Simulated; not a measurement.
Starting geometry of a relaxation of a model of amorphous Hf10Si10O31N6, as a machine-learned potential (CHGNet) left it. It is a model cell: composition and starting density were chosen by hand, and all elements were melted together.

```yaml
crystal:
  lattice:
    - [9.26843, 0.00000, 0.00000]
    - [0.00000, 9.26843, 0.00000]
    - [0.00000, 0.00000, 9.26843]
  atoms:
    - { symbol: Hf, position: [0.92545, 0.19961, 0.57198] }
    - { symbol: Hf, position: [0.31873, 0.22850, 0.53019] }
    - { symbol: Hf, position: [0.39781, 0.09306, 0.18096] }
    - { symbol: Hf, position: [0.50061, 0.68063, 0.84219] }
    - { symbol: Hf, position: [0.67127, 0.21643, 0.33832] }
    - { symbol: Hf, position: [0.69321, 0.93986, 0.70329] }
    - { symbol: Hf, position: [0.03340, 0.00979, 0.92297] }
    - { symbol: Hf, position: [0.15540, 0.50463, 0.40038] }
    - { symbol: Hf, position: [0.04217, 0.84343, 0.55845] }
    - { symbol: Hf, position: [0.81383, 0.56364, 0.53077] }
    - { symbol: Si, position: [0.99160, 0.05043, 0.25083] }
    - { symbol: Si, position: [0.30611, 0.92498, 0.71815] }
    - { symbol: Si, position: [0.99330, 0.38114, 0.90340] }
    - { symbol: Si, position: [0.75617, 0.14052, 0.03206] }
    - { symbol: Si, position: [0.51310, 0.54433, 0.46699] }
    - { symbol: Si, position: [0.17310, 0.28880, 0.12930] }
    - { symbol: Si, position: [0.88597, 0.45897, 0.16865] }
    - { symbol: Si, position: [0.39020, 0.72200, 0.21336] }
    - { symbol: Si, position: [0.31586, 0.34941, 0.84777] }
    - { symbol: Si, position: [0.86250, 0.67621, 0.93901] }
    - { symbol: O, position: [0.82509, 0.78860, 0.59025] }
    - { symbol: O, position: [0.20975, 0.78085, 0.68166] }
    - { symbol: O, position: [0.45289, 0.69752, 0.05027] }
    - { symbol: O, position: [0.90111, 0.22653, 0.91250] }
    - { symbol: O, position: [0.37203, 0.51160, 0.83370] }
    - { symbol: O, position: [0.13877, 0.34340, 0.81327] }
    - { symbol: O, position: [0.35700, 0.46914, 0.50235] }
    - { symbol: O, position: [0.92655, 0.49150, 0.33641] }
    - { symbol: O, position: [0.83016, 0.61364, 0.10198] }
    - { symbol: O, position: [0.98148, 0.80376, 0.93358] }
    - { symbol: O, position: [0.39529, 0.24750, 0.73113] }
    - { symbol: O, position: [0.87999, 0.02160, 0.10636] }
    - { symbol: O, position: [0.37249, 0.89489, 0.23132] }
    - { symbol: O, position: [0.32042, 0.28733, 0.01998] }
    - { symbol: O, position: [0.71358, 0.73223, 0.86438] }
    - { symbol: O, position: [0.84149, 0.38437, 0.62981] }
    - { symbol: O, position: [0.03230, 0.62443, 0.53630] }
    - { symbol: O, position: [0.64363, 0.43355, 0.40990] }
    - { symbol: O, position: [0.25376, 0.02436, 0.57731] }
    - { symbol: O, position: [0.97197, 0.01576, 0.69957] }
    - { symbol: O, position: [0.71701, 0.04630, 0.88361] }
    - { symbol: O, position: [0.23714, 0.99638, 0.86727] }
    - { symbol: O, position: [0.23865, 0.63904, 0.25662] }
    - { symbol: O, position: [0.23917, 0.33222, 0.28362] }
    - { symbol: O, position: [0.03500, 0.91090, 0.35125] }
    - { symbol: O, position: [0.91828, 0.53147, 0.84884] }
    - { symbol: O, position: [0.77026, 0.32722, 0.14234] }
    - { symbol: O, position: [0.11379, 0.30774, 0.52408] }
    - { symbol: O, position: [0.50458, 0.66668, 0.34077] }
    - { symbol: O, position: [0.59373, 0.60266, 0.61521] }
    - { symbol: O, position: [0.71221, 0.10283, 0.56211] }
    - { symbol: N, position: [0.89877, 0.16480, 0.35819] }
    - { symbol: N, position: [0.13207, 0.10888, 0.13635] }
    - { symbol: N, position: [0.48160, 0.87676, 0.73566] }
    - { symbol: N, position: [0.61059, 0.11996, 0.14069] }
    - { symbol: N, position: [0.45695, 0.16975, 0.37538] }
    - { symbol: N, position: [0.04404, 0.41135, 0.08003] }
```

These are PBE, scalar-relativistic without spin-orbit coupling (plane waves to 420 eV, PAW) values and carry that method's errors. Sampling: the zone centre alone; Fermi-Dirac width 0.02 eV; no spin polarisation. The cell may change its volume and shape.

Neighbours within Hf-Hf 3.34 Å, Hf-Si 2.89 Å, Hf-O 2.48 Å, Hf-N 2.40 Å, Si-Si 2.60 Å, Si-O 1.96 Å, Si-N 1.98 Å, O-O 1.58 Å, O-N 1.64 Å, N-N 1.70 Å count as bonded. Two cations that share two anions don't count as bonded, nor two that share one unless they lie closer than Hf-Hf 3.25 Å, Hf-Si 2.81 Å, Si-Si 2.38 Å.

Question: What does the relaxation do?

Answer: The energy falls by 40 meV/atom in 27 steps, and the largest force component goes from 0.66 to 0.015 eV/Å. Self-consistency was reached. The volume changes by +4.9 %, to 835.4 Å³ (the energy change holds a step of up to some meV/atom where a fresh plane-wave basis is taken at the new cell). Stress components of up to 0.0 GPa stay. Mean coordination at one set of cut-offs (metal atoms count anions alone where O, N, F or Cl are present): Hf 5.30 to 5.00, Si 4.10 to 4.00, O 2.42 to 2.32, N 3.00 to 3.00.

Question: How do the atoms move (Å, apart from the cell's own change and a common shift)?

Answer: 
```csv
atom,dx,dy,dz
O43,-0.27,0.60,0.93
O44,-0.05,0.92,-0.42
O47,-0.26,0.87,0.02
O30,-0.17,-0.35,-0.79
O39,0.80,0.14,0.26
O41,0.43,-0.65,0.09
N53,0.35,0.38,0.57
Hf7,-0.22,-0.46,-0.57
Hf5,-0.02,0.48,-0.50
O23,-0.51,0.09,0.45
O29,0.59,0.25,-0.08
O35,-0.17,-0.52,0.26
Hf4,-0.21,-0.03,0.57
Si18,-0.21,0.26,0.51
Hf9,0.07,-0.35,-0.36
Si14,0.17,-0.38,-0.22
O51,-0.01,-0.31,0.34
O40,0.14,-0.15,-0.38
O32,0.40,0.06,-0.16
Hf1,-0.22,-0.26,-0.27
O31,0.22,0.37,-0.05
N56,-0.02,0.37,-0.21
N54,0.01,-0.29,0.31
O33,0.12,0.19,0.34
O22,0.03,0.22,-0.34
N52,-0.28,0.13,-0.26
Hf6,0.05,-0.39,0.01
O36,-0.08,-0.31,-0.21
O46,-0.15,-0.35,0.00
N55,0.14,0.22,-0.27
O37,-0.11,-0.26,0.23
Si20,0.00,-0.31,-0.15
O45,-0.15,0.30,0.05
O48,0.10,-0.27,-0.17
N57,-0.15,-0.25,-0.09
O42,-0.11,-0.27,-0.04
Si17,0.12,0.27,0.01
Hf8,-0.04,-0.18,0.22
O25,-0.18,0.12,0.18
Si16,0.09,0.24,0.04
Hf10,-0.11,-0.22,0.06
O24,-0.16,-0.13,-0.15
O49,-0.13,0.09,0.19
Si13,-0.08,-0.23,0.00
Si11,0.06,0.22,-0.04
Hf2,0.17,0.03,0.13
O21,-0.03,-0.17,-0.12
Si12,0.14,-0.11,-0.01
O28,0.05,0.15,-0.02
O38,-0.06,0.13,0.03
Si15,-0.07,0.06,0.10
O34,0.04,0.04,-0.12
O26,0.03,-0.12,-0.04
Hf3,0.05,0.08,0.09
O27,-0.09,0.00,0.08
Si19,0.01,0.10,-0.03
O50,-0.05,-0.05,-0.01
```
